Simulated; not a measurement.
A 48-atom cell of S on the Se site in monolayer 1H WSe2, charge 0, off equilibrium (a step of a relaxation). Method: PBE, PAW (plane waves to 420 eV). 3×3×1 Γ-centred k-points, no spin polarisation. The relaxation began from host sites, with small random moves.

```
48
Lattice="13.281 0.000 0.000 -6.640 11.502 0.000 0.000 0.000 20.000" Properties=species:S:1:pos:R:3 pbc="T T T"
W      0.032     1.922    10.013
S      1.678     0.954    11.505
Se     1.644     0.957     8.337
W     -1.667     4.785    10.005
Se     0.025     3.819    11.681
Se     0.003     3.806     8.338
W     -3.312     7.661    10.000
Se    -1.661     6.705    11.676
Se    -1.654     6.706     8.322
W     -4.983    10.591     9.993
Se    -3.330     9.593    11.696
Se    -3.324     9.579     8.320
W      3.282     1.923    10.022
Se     4.957     0.951    11.675
Se     4.973     0.970     8.344
W      1.663     4.770    10.001
Se     3.296     3.830    11.687
Se     3.325     3.808     8.342
W      0.002     7.667    10.004
Se     1.664     6.691    11.683
Se     1.662     6.696     8.328
W     -1.655    10.540    10.003
Se     0.003     9.582    11.679
Se     0.001     9.581     8.325
W      6.637     1.906    10.006
Se     8.301     0.959    11.680
Se     8.299     0.957     8.329
W      4.983     4.798    10.002
Se     6.650     3.836    11.681
Se     6.638     3.829     8.326
W      3.312     7.659    10.002
Se     4.985     6.713    11.678
Se     4.977     6.708     8.325
W      1.666    10.537    10.003
Se     3.329     9.575    11.680
Se     3.321     9.578     8.322
W      9.969     1.910    10.001
Se    11.643     0.961    11.678
Se    11.645     0.959     8.329
W      8.300     4.794     9.998
Se     9.956     3.832    11.680
Se     9.966     3.833     8.323
W      6.638     7.670     9.998
Se     8.300     6.711    11.678
Se     8.303     6.711     8.326
W      4.988    10.537    10.001
Se     6.648     9.576    11.691
Se     6.660     9.586     8.326
```

Q: Which atoms (counted from 1) feel the largest forces, and how much energy is released by the end of this relaxation?

A: 
```csv
atom,Fx,Fy,Fz,size (eV/Å)
W10,0.14,-0.80,0.42,0.91
Se3,0.20,0.23,-0.73,0.80
W13,0.43,-0.38,-0.28,0.63
S2,-0.29,0.10,0.41,0.51
W1,-0.22,-0.45,0.07,0.51
```
Relaxation lowers the energy by 0.092 eV.
